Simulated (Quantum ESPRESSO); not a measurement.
Cost against accuracy: vacuum between outermost atoms (Å) for the (001) slab of Tc (cut from a parent of space group no. 194; 6 atoms in the cell)

```
CELL_PARAMETERS angstrom
      2.73658     0.00000     0.00000
     -1.36829     2.36995     0.00000
      0.00000     0.00000    20.98730
ATOMIC_POSITIONS crystal
  Tc 0.29329 0.66014 0.23364
  Tc 0.67281 0.32076 0.33957
  Tc 0.29721 0.67491 0.45482
  Tc 0.66346 0.31442 0.54786
  Tc 0.38319 0.68522 0.65704
  Tc 0.69004 0.34455 0.76707
```

Method of the run: PBE, SSSP 1.1.2 efficiency (PBE) pseudopotentials (plane waves; Quantum ESPRESSO).

Base settings: ecutwfc = 60 Ry; occupations = smearing; smearing = methfessel-paxton; degauss = 0.0099958 Ry; mixing_mode = local-TF; potentials = {Tc: Tc_ONCV_PBE-1.0.oncvpsp.upf}; K_POINTS = automatic 7 7 1 0 0 0; conv_thr = 1e-11 Ry; mixing_beta = 0.2.

Misses are taken against the tightest run, 18.0, which need not be fully converged itself. The energy is the free energy per atom.

The count of work is k-points × plane waves × bands × iterations; it is no time, and leaves out set-up, grids and terms that scale otherwise. Core times come from one kind of shared machine and are given to one figure; runs under 30 s give none.

The starting cell comes from a database of computed structures (which also holds hypothetical and non-ambient phases and stackings), without a prior relaxation at this level. The slab is cut from that crystal, and its faces are unrelaxed. Its atoms were displaced at random. Spin polarisation is off. In the base run, forces exceed 1 eV/Å.

The runs (vacuum between outermost atoms (Å)): 3.0 | 4.0 | 5.0 | 6.0 | 8.0 | 9.8 | 10.0 | 12.0 | 15.0 | 18.0.

Question: Which is the coarsest setting among those run that, with all tighter ones, holds the energy within 20 meV/atom of the reference, and what does it save?

Answer: 5.0, off by 11 meV/atom; it needs 0.39 of the reference's count of work and about 0.4 of the reference's time.

Question: Which is the coarsest setting among those run that, with all tighter ones, holds the energy within 0.5 meV/atom of the reference, and what does it save?

Answer: 8.0, off by 0.23 meV/atom; it needs 0.43 of the reference's count of work and about 0.4 of the reference's time.

Question: What does the step from 3.0 to 15.0 buy?

Answer: It takes the miss in the energy from 210 to 0.00 meV/atom, for 2.8 times the count of work and roughly 3 times the time.

| vacuum between outermost atoms (Å) | energy less reference (meV/atom) | largest difference in the force on any atom (eV/Å) | count of work / reference | core time / reference (rough) |
|---|---|---|---|---|
| 3.0 | -206.18 | 1.500 | 0.27 | 0.3 |
| 4.0 | -54.54 | 0.386 | 0.31 | 0.3 |
| 5.0 | -10.89 | 0.056 | 0.39 | 0.4 |
| 6.0 | -2.47 | 0.020 | 0.36 | 0.4 |
| 8.0 | -0.23 | 0.006 | 0.43 | 0.4 |
| 9.8 | -0.03 | 0.001 | 0.55 | 0.6 |
| 10.0 | -0.02 | 0.001 | 0.55 | 0.5 |
| 12.0 | 0.01 | 0.001 | 0.59 | 0.6 |
| 15.0 | 0.00 | 0.000 | 0.76 | 0.8 |
| 18.0 | 0.00 | 0.000 | 1.0 | 1 |
